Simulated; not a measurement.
Cell and atoms of liquid or glassy (it is in mid-quench) Si₂₈C₁₆N₂₄O₄H₈: The frame is taken from the quench, at a set temperature of 2392 K (mean kinetic temperature of the ramp that ends there 2515 K), run with the CHGNet potential and a short-range wall. O and N atoms were pushed apart under 1.9 Å during the dynamics, to hinder bonds among them. The volume is set by the preparation, not predicted. It is a model cell: composition and starting density were chosen by hand, and all elements were melted together. Levels lie close to the Fermi energy in this frame, and no moments were tried. The stretch lasted under a few ps.

```xyz
80
Lattice="10.0084 0.0000 0.0000 0.0000 10.0084 0.0000 0.0000 0.0000 10.0084" Properties=species:S:1:pos:R:3 pbc="T T T"
Si     9.5088     2.1321     5.9718
Si     7.0846     9.8242     1.6006
Si     8.5372     1.2452     8.8666
Si     6.7035     6.6920     5.4690
Si     7.7133     4.1982     6.8635
Si     2.4946     0.9948     1.5537
Si     9.5940     6.4197     9.2966
Si     9.4833     5.6709     2.2838
Si     9.7714     8.6805     3.4577
Si     6.8697     0.8233     5.9876
Si     3.7843     3.4196     0.3634
Si     9.7866     1.3194     2.5794
Si     1.9566     5.5594     0.6193
Si     7.3696     7.3265     2.8026
Si     7.2962     3.4713     4.4846
Si     4.8816     5.1404     5.3230
Si     1.3931     9.8734     4.7360
Si     1.4072     9.3268     8.0246
Si     0.3402     5.4947     5.6018
Si     3.3612     7.6891     4.6268
Si     3.6219     2.8151     7.3321
Si     4.0746     3.8054     3.6730
Si     4.2954     9.6584     9.9913
Si     3.9164     9.7100     3.1374
Si     3.9800     5.9297     2.6147
Si     6.4531     6.2131     8.4801
Si     9.3445     7.7855     6.9981
Si     8.9888     3.4231     8.6807
C      0.7434     1.6716     4.1540
C      5.4290     2.4486     3.8495
C      8.3421     8.2291     9.5177
C     10.0019     2.0082     7.6140
C      8.2435     8.8105     5.4362
C      5.0672     1.6517     5.2859
C      1.6630     4.9889     6.7832
C      7.6303     5.0817     2.4099
C      6.7423     0.7778     8.6730
C      4.9028     6.9507     6.6372
C      6.1778     0.4792     0.0487
C      4.1052     4.7031     7.7799
C      4.8592     5.6868     7.5185
C      3.2158     9.8447     8.4927
C      8.9341     2.6437     0.3601
C      0.6517     5.3044     3.5979
N      4.3578     4.2094     1.8443
N      1.8446     3.8241     6.7631
N      4.5497     3.6043     8.7027
N      3.5342     9.4977     1.5043
N      4.2278     1.6990     6.3451
N      7.3938     4.3773     8.5092
N      7.5609     8.2174     0.5433
N      2.0977     5.6479     2.5878
N      0.1406     0.6521     8.0476
N      4.5306     6.9819     3.9074
N      6.7672     4.8352     5.5189
N      9.1497     4.0951     5.6781
N      7.8747     2.1271     5.2960
N      6.3205     2.9822     3.1433
N      0.5490     6.5433     0.7719
N      8.6481     0.1823     1.9718
N      4.1146     7.8427     6.2319
N      9.3431     3.0644     1.5915
N      6.6229     0.1487     7.5027
N      8.8621     7.1611     2.9531
N      7.6194     7.6973     8.1615
N      2.4778     8.8058     3.8043
N      7.0611     9.2724     5.2962
N      9.4563     9.3816     4.9378
O      2.3610     4.3058     9.8918
O      0.9113     0.1862     1.5029
O      2.0330     9.3393     6.3378
O      3.5091     2.0577     0.9290
H      2.9948     1.0220     3.2897
H      7.5021     4.3779     1.3210
H      2.8735     1.1010     8.8717
H      1.0358     4.2895     3.5024
H      0.0429     8.1102     8.1826
H      4.1774     6.4877     1.3120
H      7.7559     4.3658     3.1483
H      3.7877     0.3170     7.4915
```

These are PBE, scalar-relativistic without spin-orbit coupling (plane waves to 420 eV, PAW) values and carry that method's errors. Sampling: the zone centre alone; Fermi-Dirac width 0.1 eV; no spin polarisation. One k-point is coarse where levels lie close to the Fermi energy, as here: forces can move by some tenths of an eV/Å on a denser mesh.

Q: What static pressure (without the ions' kinetic part) does the frame have on this sampling and cutoff?

A: 1.24 GPa

Q: Give the DFT forces beside those of the CHGNet potential, and the mean absolute difference of the components.

A: 
```json
[
 {"atom": "Si1", "Fx": "1.01", "Fy": "3.76", "Fz": "-6.88", "Fx CHGNet": "0.60", "Fy CHGNet": "1.89", "Fz CHGNet": "-5.91"},
 {"atom": "Si2", "Fx": "-0.60", "Fy": "-2.04", "Fz": "-1.20", "Fx CHGNet": "-0.32", "Fy CHGNet": "-0.77", "Fz CHGNet": "-2.05"},
 {"atom": "Si3", "Fx": "1.80", "Fy": "-2.40", "Fz": "2.20", "Fx CHGNet": "1.13", "Fy CHGNet": "0.08", "Fz CHGNet": "1.04"},
 {"atom": "Si4", "Fx": "1.36", "Fy": "2.58", "Fz": "-0.08", "Fx CHGNet": "-0.32", "Fy CHGNet": "0.40", "Fz CHGNet": "-0.17"},
 {"atom": "Si5", "Fx": "1.24", "Fy": "0.46", "Fz": "-0.99", "Fx CHGNet": "0.58", "Fy CHGNet": "0.22", "Fz CHGNet": "-1.13"},
 {"atom": "Si6", "Fx": "-2.65", "Fy": "-4.38", "Fz": "2.25", "Fx CHGNet": "-2.27", "Fy CHGNet": "-4.21", "Fz CHGNet": "1.89"},
 {"atom": "Si7", "Fx": "-0.20", "Fy": "1.00", "Fz": "-0.03", "Fx CHGNet": "-0.11", "Fy CHGNet": "0.97", "Fz CHGNet": "1.00"},
 {"atom": "Si8", "Fx": "-1.17", "Fy": "1.21", "Fz": "-0.63", "Fx CHGNet": "-0.93", "Fy CHGNet": "0.77", "Fz CHGNet": "-1.14"},
 {"atom": "Si9", "Fx": "-0.96", "Fy": "-1.15", "Fz": "-4.16", "Fx CHGNet": "-1.09", "Fy CHGNet": "-0.93", "Fz CHGNet": "-3.32"},
 {"atom": "Si10", "Fx": "-3.29", "Fy": "0.12", "Fz": "-2.55", "Fx CHGNet": "-1.92", "Fy CHGNet": "1.08", "Fz CHGNet": "-1.40"},
 {"atom": "Si11", "Fx": "2.40", "Fy": "7.74", "Fz": "-1.43", "Fx CHGNet": "1.12", "Fy CHGNet": "6.61", "Fz CHGNet": "-1.64"},
 {"atom": "Si12", "Fx": "0.15", "Fy": "-0.13", "Fz": "-2.01", "Fx CHGNet": "0.61", "Fy CHGNet": "0.41", "Fz CHGNet": "-1.58"},
 {"atom": "Si13", "Fx": "-1.20", "Fy": "4.99", "Fz": "6.07", "Fx CHGNet": "-1.30", "Fy CHGNet": "4.10", "Fz CHGNet": "4.97"},
 {"atom": "Si14", "Fx": "-9.68", "Fy": "-0.88", "Fz": "-0.58", "Fx CHGNet": "-6.40", "Fy CHGNet": "-1.78", "Fz CHGNet": "-1.45"},
 {"atom": "Si15", "Fx": "1.44", "Fy": "1.00", "Fz": "-0.15", "Fx CHGNet": "1.40", "Fy CHGNet": "0.76", "Fz CHGNet": "0.21"},
 {"atom": "Si16", "Fx": "-0.69", "Fy": "0.66", "Fz": "0.37", "Fx CHGNet": "-0.45", "Fy CHGNet": "0.54", "Fz CHGNet": "-0.65"},
 {"atom": "Si17", "Fx": "-0.62", "Fy": "0.03", "Fz": "2.18", "Fx CHGNet": "-0.19", "Fy CHGNet": "0.77", "Fz CHGNet": "2.02"},
 {"atom": "Si18", "Fx": "1.14", "Fy": "1.52", "Fz": "-1.91", "Fx CHGNet": "1.28", "Fy CHGNet": "0.79", "Fz CHGNet": "-2.40"},
 {"atom": "Si19", "Fx": "-1.94", "Fy": "1.12", "Fz": "-1.09", "Fx CHGNet": "-1.06", "Fy CHGNet": "0.91", "Fz CHGNet": "-1.50"},
 {"atom": "Si20", "Fx": "-1.85", "Fy": "1.64", "Fz": "6.20", "Fx CHGNet": "-3.01", "Fy CHGNet": "1.31", "Fz CHGNet": "3.95"},
 {"atom": "Si21", "Fx": "-1.66", "Fy": "3.70", "Fz": "1.73", "Fx CHGNet": "-1.25", "Fy CHGNet": "3.82", "Fz CHGNet": "2.17"},
 {"atom": "Si22", "Fx": "-0.89", "Fy": "-1.42", "Fz": "-2.99", "Fx CHGNet": "0.20", "Fy CHGNet": "-0.76", "Fz CHGNet": "-1.05"},
 {"atom": "Si23", "Fx": "2.89", "Fy": "0.48", "Fz": "-0.10", "Fx CHGNet": "2.36", "Fy CHGNet": "0.04", "Fz CHGNet": "-0.05"},
 {"atom": "Si24", "Fx": "1.30", "Fy": "0.00", "Fz": "0.99", "Fx CHGNet": "-0.77", "Fy CHGNet": "0.06", "Fz CHGNet": "0.68"},
 {"atom": "Si25", "Fx": "-1.61", "Fy": "-1.51", "Fz": "-0.79", "Fx CHGNet": "-1.51", "Fy CHGNet": "-1.05", "Fz CHGNet": "-0.47"},
 {"atom": "Si26", "Fx": "1.50", "Fy": "0.36", "Fz": "0.08", "Fx CHGNet": "1.68", "Fy CHGNet": "-0.39", "Fz CHGNet": "0.78"},
 {"atom": "Si27", "Fx": "-4.64", "Fy": "-3.02", "Fz": "-3.47", "Fx CHGNet": "-2.92", "Fy CHGNet": "-2.05", "Fz CHGNet": "-0.29"},
 {"atom": "Si28", "Fx": "0.80", "Fy": "3.03", "Fz": "0.91", "Fx CHGNet": "0.97", "Fy CHGNet": "0.59", "Fz CHGNet": "0.18"},
 {"atom": "C29", "Fx": "-0.35", "Fy": "-1.53", "Fz": "2.05", "Fx CHGNet": "-0.76", "Fy CHGNet": "-1.94", "Fz CHGNet": "2.51"},
 {"atom": "C30", "Fx": "-5.69", "Fy": "-2.12", "Fz": "5.50", "Fx CHGNet": "-5.76", "Fy CHGNet": "-1.32", "Fz CHGNet": "2.43"},
 {"atom": "C31", "Fx": "-2.58", "Fy": "-2.68", "Fz": "-0.10", "Fx CHGNet": "-3.33", "Fy CHGNet": "-2.67", "Fz CHGNet": "-0.49"},
 {"atom": "C32", "Fx": "-0.47", "Fy": "-0.82", "Fz": "3.33", "Fx CHGNet": "-0.62", "Fy CHGNet": "-1.54", "Fz CHGNet": "2.24"},
 {"atom": "C33", "Fx": "1.98", "Fy": "-0.03", "Fz": "1.57", "Fx CHGNet": "2.27", "Fy CHGNet": "0.02", "Fz CHGNet": "0.75"},
 {"atom": "C34", "Fx": "3.68", "Fy": "-0.48", "Fz": "0.32", "Fx CHGNet": "2.41", "Fy CHGNet": "-0.42", "Fz CHGNet": "0.41"},
 {"atom": "C35", "Fx": "0.20", "Fy": "2.09", "Fz": "-0.12", "Fx CHGNet": "-0.17", "Fy CHGNet": "2.19", "Fz CHGNet": "-0.14"},
 {"atom": "C36", "Fx": "0.84", "Fy": "2.14", "Fz": "-6.84", "Fx CHGNet": "0.98", "Fy CHGNet": "1.55", "Fz CHGNet": "-5.32"},
 {"atom": "C37", "Fx": "0.38", "Fy": "-1.94", "Fz": "2.69", "Fx CHGNet": "-0.87", "Fy CHGNet": "-1.70", "Fz CHGNet": "1.20"},
 {"atom": "C38", "Fx": "0.87", "Fy": "-3.33", "Fz": "-0.80", "Fx CHGNet": "1.23", "Fy CHGNet": "-1.71", "Fz CHGNet": "-0.11"},
 {"atom": "C39", "Fx": "-2.13", "Fy": "-0.35", "Fz": "-2.60", "Fx CHGNet": "-1.46", "Fy CHGNet": "-0.27", "Fz CHGNet": "-2.34"},
 {"atom": "C40", "Fx": "-0.71", "Fy": "-6.34", "Fz": "1.23", "Fx CHGNet": "-2.31", "Fy CHGNet": "-5.10", "Fz CHGNet": "0.91"},
 {"atom": "C41", "Fx": "3.41", "Fy": "7.30", "Fz": "0.07", "Fx CHGNet": "3.72", "Fy CHGNet": "5.82", "Fz CHGNet": "-0.73"},
 {"atom": "C42", "Fx": "0.46", "Fy": "4.10", "Fz": "-0.03", "Fx CHGNet": "0.04", "Fy CHGNet": "5.17", "Fz CHGNet": "0.07"},
 {"atom": "C43", "Fx": "2.13", "Fy": "0.97", "Fz": "1.32", "Fx CHGNet": "1.46", "Fy CHGNet": "1.13", "Fz CHGNet": "4.10"},
 {"atom": "C44", "Fx": "3.72", "Fy": "-0.80", "Fz": "-0.09", "Fx CHGNet": "5.09", "Fy CHGNet": "-0.55", "Fz CHGNet": "-0.47"},
 {"atom": "N45", "Fx": "-0.71", "Fy": "1.17", "Fz": "0.55", "Fx CHGNet": "-0.36", "Fy CHGNet": "0.86", "Fz CHGNet": "0.62"},
 {"atom": "N46", "Fx": "0.64", "Fy": "-3.78", "Fz": "-0.13", "Fx CHGNet": "1.94", "Fy CHGNet": "-3.57", "Fz CHGNet": "0.50"},
 {"atom": "N47", "Fx": "-1.61", "Fy": "-0.52", "Fz": "0.87", "Fx CHGNet": "-1.20", "Fy CHGNet": "-0.90", "Fz CHGNet": "0.13"},
 {"atom": "N48", "Fx": "-0.28", "Fy": "1.04", "Fz": "-2.98", "Fx CHGNet": "0.01", "Fy CHGNet": "0.88", "Fz CHGNet": "-1.69"},
 {"atom": "N49", "Fx": "1.34", "Fy": "-0.35", "Fz": "-3.99", "Fx CHGNet": "1.73", "Fy CHGNet": "0.04", "Fz CHGNet": "-3.90"},
 {"atom": "N50", "Fx": "-0.32", "Fy": "1.50", "Fz": "-0.56", "Fx CHGNet": "0.18", "Fy CHGNet": "1.10", "Fz CHGNet": "-1.08"},
 {"atom": "N51", "Fx": "0.81", "Fy": "0.82", "Fz": "-0.50", "Fx CHGNet": "1.06", "Fy CHGNet": "0.41", "Fz CHGNet": "-0.13"},
 {"atom": "N52", "Fx": "1.36", "Fy": "-0.20", "Fz": "-0.12", "Fx CHGNet": "-0.62", "Fy CHGNet": "0.47", "Fz CHGNet": "0.23"},
 {"atom": "N53", "Fx": "-0.68", "Fy": "-0.53", "Fz": "1.35", "Fx CHGNet": "-0.18", "Fy CHGNet": "1.29", "Fz CHGNet": "0.61"},
 {"atom": "N54", "Fx": "3.45", "Fy": "-4.42", "Fz": "-4.25", "Fx CHGNet": "3.92", "Fy CHGNet": "-4.51", "Fz CHGNet": "-3.15"},
 {"atom": "N55", "Fx": "-2.00", "Fy": "-1.97", "Fz": "-0.82", "Fx CHGNet": "-1.09", "Fy CHGNet": "0.07", "Fz CHGNet": "-0.21"},
 {"atom": "N56", "Fx": "0.27", "Fy": "-0.04", "Fz": "0.72", "Fx CHGNet": "-0.06", "Fy CHGNet": "-0.26", "Fz CHGNet": "1.32"},
 {"atom": "N57", "Fx": "-0.71", "Fy": "-3.26", "Fz": "2.22", "Fx CHGNet": "-0.53", "Fy CHGNet": "-2.54", "Fz CHGNet": "1.42"},
 {"atom": "N58", "Fx": "2.21", "Fy": "-0.86", "Fz": "-0.95", "Fx CHGNet": "2.45", "Fy CHGNet": "-0.95", "Fz CHGNet": "1.17"},
 {"atom": "N59", "Fx": "-1.52", "Fy": "-2.04", "Fz": "-0.71", "Fx CHGNet": "-1.67", "Fy CHGNet": "-1.26", "Fz CHGNet": "-1.19"},
 {"atom": "N60", "Fx": "0.37", "Fy": "0.71", "Fz": "2.46", "Fx CHGNet": "0.31", "Fy CHGNet": "-0.24", "Fz CHGNet": "2.54"},
 {"atom": "N61", "Fx": "-1.80", "Fy": "0.74", "Fz": "-0.28", "Fx CHGNet": "-1.00", "Fy CHGNet": "0.48", "Fz CHGNet": "0.16"},
 {"atom": "N62", "Fx": "-0.22", "Fy": "-3.77", "Fz": "-2.62", "Fx CHGNet": "-0.73", "Fy CHGNet": "-3.99", "Fz CHGNet": "-4.26"},
 {"atom": "N63", "Fx": "-0.57", "Fy": "2.23", "Fz": "1.75", "Fx CHGNet": "0.02", "Fy CHGNet": "2.31", "Fz CHGNet": "3.09"},
 {"atom": "N64", "Fx": "9.65", "Fy": "2.86", "Fz": "1.75", "Fx CHGNet": "7.17", "Fy CHGNet": "2.05", "Fz CHGNet": "1.63"},
 {"atom": "N65", "Fx": "1.35", "Fy": "-1.23", "Fz": "0.87", "Fx CHGNet": "1.94", "Fy CHGNet": "-0.95", "Fz CHGNet": "0.95"},
 {"atom": "N66", "Fx": "-0.29", "Fy": "1.92", "Fz": "0.21", "Fx CHGNet": "-0.64", "Fy CHGNet": "1.42", "Fz CHGNet": "0.22"},
 {"atom": "N67", "Fx": "0.48", "Fy": "-0.76", "Fz": "-1.05", "Fx CHGNet": "0.78", "Fy CHGNet": "-0.51", "Fz CHGNet": "-1.28"},
 {"atom": "N68", "Fx": "-1.37", "Fy": "0.03", "Fz": "1.09", "Fx CHGNet": "-1.45", "Fy CHGNet": "0.13", "Fz CHGNet": "0.72"},
 {"atom": "O69", "Fx": "0.91", "Fy": "-4.28", "Fz": "-1.56", "Fx CHGNet": "1.02", "Fy CHGNet": "-3.68", "Fz CHGNet": "-1.38"},
 {"atom": "O70", "Fx": "2.64", "Fy": "4.18", "Fz": "0.59", "Fx CHGNet": "2.96", "Fy CHGNet": "3.83", "Fz CHGNet": "0.40"},
 {"atom": "O71", "Fx": "-2.98", "Fy": "1.36", "Fz": "-1.13", "Fx CHGNet": "-2.73", "Fy CHGNet": "0.99", "Fz CHGNet": "-0.92"},
 {"atom": "O72", "Fx": "-1.22", "Fy": "-4.13", "Fz": "0.35", "Fx CHGNet": "-1.04", "Fy CHGNet": "-3.95", "Fz CHGNet": "0.38"},
 {"atom": "H73", "Fx": "-0.14", "Fy": "0.74", "Fz": "-1.04", "Fx CHGNet": "0.31", "Fy CHGNet": "0.42", "Fz CHGNet": "-0.90"},
 {"atom": "H74", "Fx": "-0.49", "Fy": "2.11", "Fz": "3.33", "Fx CHGNet": "-0.31", "Fy CHGNet": "2.36", "Fz CHGNet": "3.02"},
 {"atom": "H75", "Fx": "0.42", "Fy": "-2.13", "Fz": "-0.83", "Fx CHGNet": "0.49", "Fy CHGNet": "-2.58", "Fz CHGNet": "-0.94"},
 {"atom": "H76", "Fx": "-0.69", "Fy": "-0.82", "Fz": "0.73", "Fx CHGNet": "-1.03", "Fy CHGNet": "-0.90", "Fz CHGNet": "0.76"},
 {"atom": "H77", "Fx": "2.52", "Fy": "0.83", "Fz": "2.82", "Fx CHGNet": "1.13", "Fy CHGNet": "0.48", "Fz CHGNet": "0.61"},
 {"atom": "H78", "Fx": "0.14", "Fy": "1.34", "Fz": "-1.24", "Fx CHGNet": "0.12", "Fy CHGNet": "0.85", "Fz CHGNet": "-0.83"},
 {"atom": "H79", "Fx": "0.81", "Fy": "-1.34", "Fz": "1.55", "Fx CHGNet": "0.18", "Fy CHGNet": "-0.63", "Fz CHGNet": "1.33"},
 {"atom": "H80", "Fx": "-0.87", "Fy": "-1.83", "Fz": "2.10", "Fx CHGNet": "-1.09", "Fy CHGNet": "-1.89", "Fz CHGNet": "2.35"}
]
```
(forces in eV/Å)
Mean absolute difference 0.628 eV/Å against an r.m.s. DFT component of 2.38 eV/Å.
